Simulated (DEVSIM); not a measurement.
Device: Schottky contact on n-type GaP, at 300 K.

Layer 1 from the left is GaP, thickness (μm) 4.90, Nd (cm⁻³) 9.6e15, τn (s) 1.4e-7, τp (s) 1.4e-7. Layer 2 from the left is GaP, thickness (μm) 43.0, Nd (cm⁻³) 9e17, τn (s) 1.4e-7, τp (s) 1.4e-7.

Left contact: Schottky, work function 4.64 eV, emission velocity 8.5e6 cm/s. Right contact: ohmic. Voltage is applied to the left contact. Recombination: SRH at mid-gap, radiative. Mobility is constant in doping.

This is a model device: material constants are rounded textbook-type values typed into the input, and sizes, dopings and lifetimes were drawn at random. Values at 300 K.

GaP: gap (eV) 2.26, affinity (eV) 3.8, permittivity 11.1, Nc (cm⁻³) 1.8e19, Nv (cm⁻³) 1.9e19, μn (cm²/Vs) 250, μp (cm²/Vs) 150, B (cm³/s) 1e-13.

Simulated with DEVSIM: 1D drift-diffusion, Boltzmann statistics, complete ionisation; no tunnelling, impact ionisation, image-force lowering or self-heating. Metal contacts follow the ideal Schottky-Mott rule: no Fermi-level pinning, no interface dipoles.

Problem. What does the simulation give for the dark forward voltage at 1 A/cm², the dark forward voltage at 100 A/cm², the potential step across the device at zero bias?

Solution. dark forward voltage at 1 A/cm² 0.426 V; dark forward voltage at 100 A/cm² 0.692 V; potential step across the device at zero bias 0.763 V.
